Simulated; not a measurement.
Take GaN in the zinc blende structure (space group F-43m, No. 216; a = 4.5485 Å) as the base. Axes: x, y, z lie along the cube axes.

The values are results of PBE, no spin-orbit coupling, not measurements.

Before the change:

The electron mass is 0.14 mₑ (at Γ).

The change: tensile biaxial strain of 1.67 % in the plane normal to [111], as in epitaxy on a mismatched substrate; the out-of-plane cell vector and the atoms relax.

Question: Estimate the effect on the electron mass.

Answer: The electron mass becomes 0.13 mₑ (at Γ) (base: 0.14 mₑ (at Γ)).

Question: Predict the new out-of-plane strain.

Answer: The out-of-plane strain is -0.67 %.

The levels and masses belong to the bands next to the band gap. Effective masses come from finite differences of ±0.01 Å⁻¹. No phonon test of stability was made. This is not the structure that GaN has at room temperature and ambient pressure.
